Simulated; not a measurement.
Step 1 of the relaxation of Mn on the Si site in 6H silicon carbide, charge −1: positions (Å) and forces (eV/Å). Level of theory: PBE, PAW (plane waves to 420 eV). Γ-point k-points, spin-polarised from a moment of 4 μB. The relaxation began from the geometry relaxed at the charge before, with small random moves. Other starts of this defect can end lower.

```
144
Lattice="9.2849 0.0000 0.0000 0.0000 10.7213 0.0000 0.0000 0.0000 15.1865" Properties=species:S:1:pos:R:3:forces:R:3 pbc="T T T"
Si    -0.0062     0.0034     7.5977    0.1538   -0.0008   -0.2974
Si     0.0302     0.0283    15.1693   -0.7134   -0.5178    0.2210
Si    -0.0055     1.7866     2.5049    0.1967    0.1579    0.2188
Mn     0.0209     1.8197    12.6588   -0.2954   -0.4355   -0.1424
Si     0.0012     3.5764     5.0624    0.0405    0.0429   -0.1823
Si    -0.0138     3.5473    10.1449    0.1422    1.0155   -0.2136
Si     1.5397     0.8970     5.0558    0.1295    0.0312    0.0449
Si     1.5632     0.8790    10.1767   -0.4275    0.2397   -1.5985
Si     1.5484     2.6818     7.6045   -0.1275    0.0002   -0.4166
Si     1.5212     2.6737    15.1489    0.4680    0.6624    1.1532
Si     1.5516     4.4647     2.5278   -0.0333    0.0444    0.1116
Si     1.5059     4.4408    12.6291    0.9607    1.0553    0.6404
C     -0.0043    -0.0217     1.9242    0.1396    0.0651   -0.4393
C      0.0175    -0.0288     9.4783   -0.2504    0.7698    0.7646
C      0.0022     1.7914     4.4234   -0.1267   -0.0620   -0.0551
C     -0.0063     1.8169    14.6911    0.0835   -0.5557   -0.5384
C     -0.0010     3.5755     6.9484    0.0498   -0.0374    0.2017
C     -0.0182     3.7235    12.0023   -0.3830   -0.8271   -0.6171
C      1.5496     0.8940     6.9571   -0.0823   -0.0480    0.0781
C      1.6264     0.8329    12.0025   -0.2223    0.0988    0.2997
C      1.5679     2.6920     1.9228   -0.2659   -0.2523   -0.4480
C      1.5194     2.7029     9.4821    0.6400   -0.6608    0.8192
C      1.5516     4.4714     4.4327   -0.1077    0.0304   -0.0323
C      1.5147     4.4826    14.5617    0.7605   -0.3231   -0.5623
Si     0.0000     5.3641     7.5933   -0.1116    0.1152   -0.1745
Si    -0.0023     5.3556    15.1710   -0.5327   -0.0027    0.2400
Si     0.0016     7.1485     2.5205   -0.1044   -0.0487    0.1633
Si     0.0013     7.1511    12.6484    0.0398   -0.0028   -0.1177
Si    -0.0044     8.9361     5.0551   -0.0173    0.0626    0.0787
Si    -0.0017     8.9389    10.1264    0.0883   -0.2651   -0.4453
Si     1.5484     6.2622     5.0606   -0.0379   -0.0908   -0.0608
Si     1.5461     6.2576    10.1263   -0.0471   -0.0383   -0.1373
Si     1.5482     8.0490     7.5965   -0.0780   -0.0638   -0.2129
Si     1.5462     8.0418    15.1714    0.1187   -0.1803    0.1791
Si     1.5410     9.8225     2.5337    0.1187    0.1442    0.0291
Si     1.5790     9.8289    12.6547   -0.6441   -0.4268   -0.2995
C     -0.0039     5.3551     1.9067    0.0227    0.0185   -0.2108
C      0.0033     5.3770     9.4739   -0.1310   -0.1970    0.3586
C     -0.0021     7.1526     4.4308    0.0088   -0.1275   -0.1338
C     -0.0022     7.1446    14.5538   -0.0075    0.2475   -0.2087
C     -0.0055     8.9382     6.9544    0.0405   -0.0661    0.0463
C      0.0016     8.9450    11.9873    0.0355    0.0385    0.9306
C      1.5438     6.2569     6.9519    0.0894    0.0439    0.1192
C      1.5593     6.2676    12.0218   -0.0936   -0.1070    0.0280
C      1.5453     8.0426     1.8977    0.0651   -0.1200   -0.1057
C      1.5469     8.0475     9.4893    0.1105    0.0254    0.2194
C      1.5444     9.8273     4.4292    0.0793   -0.0525    0.0861
C      1.5769     9.8225    14.5315   -0.5473    0.1771    0.2531
Si     3.1004     0.0015     7.5943   -0.1352    0.0110   -0.3703
Si     3.0850     0.0087    15.1727    0.4342    0.1175    0.3110
Si     3.0987     1.7940     2.5302   -0.1350   -0.0346    0.1100
Si     3.0966     1.7935    12.6222    0.0680    0.4293    1.0501
Si     3.0902     3.5729     5.0557    0.0996    0.0401    0.0839
Si     3.0877     3.5708    10.1369   -0.0447    0.1352   -0.7792
Si     4.6386     0.8987     5.0558    0.0288   -0.1339   -0.0059
Si     4.6386     0.8840    10.1351    0.1308    0.1166   -0.6730
Si     4.6447     2.6755     7.5953   -0.0999    0.0845   -0.1885
Si     4.6370     2.6688    15.1738    0.3721    0.3945    0.3951
Si     4.6427     4.4715     2.5222   -0.0121   -0.1474    0.1876
Si     4.6420     4.4506    12.6410    0.2853    0.3198    0.1453
C      3.0954     0.0000     1.9052   -0.2035   -0.0170   -0.1751
C      3.1041    -0.0001     9.4719    0.0236    0.0055    0.6231
C      3.0974     1.7841     4.4354   -0.1070   -0.0245   -0.1144
C      3.0993     1.8187    14.5715   -0.3291   -0.5996   -0.9694
C      3.0948     3.5691     6.9574   -0.0044    0.0202    0.0851
C      3.1161     3.5875    12.0005   -0.7792   -0.3666    0.4837
C      4.6367     0.8927     6.9451    0.1118    0.0120    0.1865
C      4.6463     0.9056    12.0274    0.0745   -0.3103   -0.2108
C      4.6363     2.6796     1.9045    0.1283    0.0502   -0.1479
C      4.6381     2.6774     9.4909    0.0597    0.0033    0.3134
C      4.6425     4.4627     4.4296    0.0239   -0.0104   -0.0681
C      4.6431     4.4695    14.5483   -0.1084   -0.2351   -0.1891
Si     3.0877     5.3574     7.5971    0.1001    0.0610   -0.1496
Si     3.0950     5.3560    15.1776   -0.2697   -0.0520   -0.0033
Si     3.0912     7.1453     2.5219    0.1312    0.1385    0.0904
Si     3.1043     7.1480    12.6414   -0.0476   -0.2540    0.1675
Si     3.0962     8.9398     5.0596   -0.0153   -0.0916   -0.1616
Si     3.0966     8.9342    10.1303   -0.0586   -0.0666   -0.3480
Si     4.6457     6.2518     5.0561   -0.1412   -0.0144    0.0514
Si     4.6462     6.2496    10.1286   -0.1238   -0.0825   -0.2053
Si     4.6362     8.0396     7.5932    0.1528   -0.0906   -0.1661
Si     4.6374     8.0489    15.1725    0.1086   -0.1561    0.1676
Si     4.6416     9.8383     2.5208    0.0481   -0.1743    0.1468
Si     4.6389     9.8397    12.6480    0.0523   -0.3931    0.1952
C      3.1007     5.3615     1.9024   -0.0981   -0.0185   -0.1378
C      3.0951     5.3632     9.4972    0.0140   -0.0335    0.1025
C      3.0938     7.1436     4.4259    0.0526    0.1089   -0.0170
C      3.0990     7.1436    14.5476   -0.0876    0.1304   -0.0868
C      3.1009     8.9316     6.9497   -0.1436    0.0752    0.1798
C      3.1045     8.9247    12.0207    0.2541    0.1054    0.0395
C      4.6415     6.2476     6.9565   -0.0378    0.0330    0.0688
C      4.6415     6.2412    12.0190    0.0869    0.0494    0.0361
C      4.6456     8.0433     1.9004   -0.1606   -0.0046   -0.1174
C      4.6391     8.0306     9.4914    0.0596    0.2197    0.2364
C      4.6446     9.8249     4.4267   -0.0868    0.0979   -0.0362
C      4.6393     9.8372    14.5494   -0.0437    0.1406   -0.1432
Si     6.1791    -0.0036     7.5918    0.1171    0.0911   -0.3082
Si     6.1956     0.0007    15.1765   -0.1300    0.0306    0.2303
Si     6.1850     1.7963     2.5282   -0.0349   -0.0921    0.0660
Si     6.2229     1.7813    12.6082   -0.5918    0.7144    1.3538
Si     6.1929     3.5704     5.0620   -0.0775    0.1120   -0.1260
Si     6.1949     3.5726    10.1310   -0.0211   -0.0099   -0.7956
Si     7.7400     0.8990     5.0546   -0.0511   -0.0404   -0.0733
Si     7.7516     0.8922    10.1739   -0.0343   -0.0526   -1.7837
Si     7.7394     2.6815     7.5963   -0.0074    0.0248   -0.4537
Si     7.7322     2.6906    15.1559    0.1382    0.1593    0.9318
Si     7.7297     4.4663     2.5272    0.1147    0.0235    0.2117
Si     7.7228     4.4773    12.6235    0.2188    0.2440    0.4617
C      6.1870     0.0030     1.9001    0.1038   -0.0510   -0.0174
C      6.1745    -0.0061     9.4721    0.2733    0.2018    0.5882
C      6.1821     1.7835     4.4312    0.1416    0.0323   -0.0204
C      6.2089     1.7960    14.5815   -0.4910   -0.2725   -1.1867
C      6.1853     3.5773     6.9525    0.1240   -0.1717    0.2118
C      6.2054     3.5737    11.9900   -0.3849   -0.0664    0.5220
C      7.7341     0.8935     6.9476   -0.0687   -0.0116    0.2655
C      7.6591     0.8519    11.9835    0.8672   -0.4243    0.2807
C      7.7188     2.6878     1.9230    0.1115   -0.0082   -0.4393
C      7.7529     2.7006     9.4674   -0.5292   -0.5968    0.8193
C      7.7386     4.4744     4.4365   -0.0439   -0.1774   -0.1154
C      7.7116     4.4625    14.5256    0.2897    0.3709    0.1467
Si     6.1939     5.3571     7.5974   -0.1180    0.1507   -0.2239
Si     6.1881     5.3608    15.1745   -0.0256   -0.0063    0.0948
Si     6.1836     7.1449     2.5241    0.1508    0.1356    0.0538
Si     6.1817     7.1477    12.6406   -0.1142   -0.1848    0.2863
Si     6.1851     8.9328     5.0626    0.0778    0.0557   -0.2262
Si     6.1844     8.9383    10.1348    0.0395   -0.1343   -0.4118
Si     7.7347     6.2520     5.0581   -0.0156    0.1945   -0.0047
Si     7.7388     6.2581    10.1354    0.1227   -0.0555   -0.3663
Si     7.7317     8.0428     7.5999    0.0371    0.0540   -0.2883
Si     7.7354     8.0511    15.1719   -0.1042   -0.4919    0.2736
Si     7.7362     9.8220     2.5297   -0.0988    0.0921    0.0282
Si     7.7113     9.8145    12.6395    0.6061    0.0075    0.2029
C      6.1876     5.3598     1.9039   -0.0094   -0.0044   -0.1905
C      6.1900     5.3625     9.4904    0.0732   -0.0052    0.2725
C      6.1834     7.1455     4.4267    0.1171   -0.0157   -0.0497
C      6.1839     7.1460    14.5453    0.0392    0.1291   -0.0291
C      6.1847     8.9330     6.9452   -0.0167   -0.0587    0.3174
C      6.1759     8.9197    12.0292   -0.2362    0.2504   -0.1782
C      7.7285     6.2611     6.9510    0.1308   -0.1303    0.1319
C      7.7228     6.2697    12.0291    0.0018    0.1855   -0.1340
C      7.7394     8.0411     1.9002   -0.1333   -0.1616   -0.0883
C      7.7375     8.0463     9.4899   -0.1908    0.0514    0.3200
C      7.7332     9.8278     4.4264   -0.0407   -0.0497    0.0882
C      7.7095     9.8012    14.5486    0.8511    0.7974   -0.2753
```

The cell's energy here lies 0.67 eV above the relaxed end, reached after 6 steps.
